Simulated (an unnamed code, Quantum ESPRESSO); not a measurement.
A Quantum ESPRESSO input for a self-consistent single point of AgGaSe2 (I-42d, 8 atoms in the cell) (DFT, PBE, plane waves, PSlibrary ultrasoft (PBE) pseudopotentials):

```fortran
&control
    calculation = 'scf'
    prefix = 'aggase2'
    outdir = './out'
    pseudo_dir = './'
    tprnfor = .true.
    tstress = .true.
/
&system
    ibrav = 0
    nat = 8
    ntyp = 3
    ecutwfc = 70
    ecutrho = 420
    occupations = 'smearing'
    smearing = 'fd'
    degauss = 0.00147
/
&electrons
    conv_thr = 1.0d-9
    mixing_beta = 0.5
/
ATOMIC_SPECIES
Ga    69.7230  Ga.pbe-dn-rrkjus_psl.1.0.0.UPF
Ag   107.8682  Ag.pbe-n-rrkjus_psl.1.0.0.UPF
Se    78.9710  Se.pbe-n-rrkjus_psl.1.0.0.UPF
CELL_PARAMETERS angstrom
  -2.95127300     2.95127300     5.36057600
   2.95127300    -2.95127300     5.36057600
   2.95127300     2.95127300    -5.36057600
ATOMIC_POSITIONS bohr
Ga    0.00000000    0.00000000   10.13002051
Ga    5.57709769    0.00000000    5.06501025
Ag    0.00000000    0.00000000    0.00000000
Ag    0.00000000    5.57709769    5.06501025
Se    2.34238103    2.78854885   12.66252564
Se    2.78854885   -2.34238103    7.59751538
Se    3.23471666    2.78854885    2.53250513
Se    2.78854885    7.91947872   -2.53250513
K_POINTS automatic
3 3 3  0 0 0
```

Write the same calculation as an input for the unnamed code.

This is the input that was run; spellings and numerical settings could be chosen otherwise.

Unnamed-code input:
```yaml
# AgGaSe2
crystal:
  lattice:
    - [-2.95127300, 2.95127300, 5.36057600]
    - [2.95127300, -2.95127300, 5.36057600]
    - [2.95127300, 2.95127300, -5.36057600]
  atoms:
    - { symbol: Ga, position: [0.50000000, 0.50000000, 0.00000000] }
    - { symbol: Ga, position: [0.25000000, 0.75000000, 0.50000000] }
    - { symbol: Ag, position: [0.00000000, 0.00000000, 0.00000000] }
    - { symbol: Ag, position: [0.75000000, 0.25000000, 0.50000000] }
    - { symbol: Se, position: [0.87500000, 0.83500000, 0.46000000] }
    - { symbol: Se, position: [0.16500000, 0.62500000, 0.04000000] }
    - { symbol: Se, position: [0.37500000, 0.41500000, 0.54000000] }
    - { symbol: Se, position: [0.58500000, 0.12500000, 0.96000000] }
kpoints:
  mp_grid: { grid: [3, 3, 3] }
hamiltonian:
  xc: pbe
  pseudopotentials: { kind: paw }
scf:
  occupations: { method: fermi_dirac, width: 0.0015 Ry }
output:
  forces: true
  eigenvalues: true
  stress: true
```

Basis, cutoffs, solver keys and any potentials are the target program's own. This input uses DFT, PBE, plane waves, default PAW files. The width in Ry is rounded to four decimals.

The starting cell has typed, rounded lattice constants, without a prior relaxation at this level. Its lattice was rescaled by a random factor within 2.5 % of one.
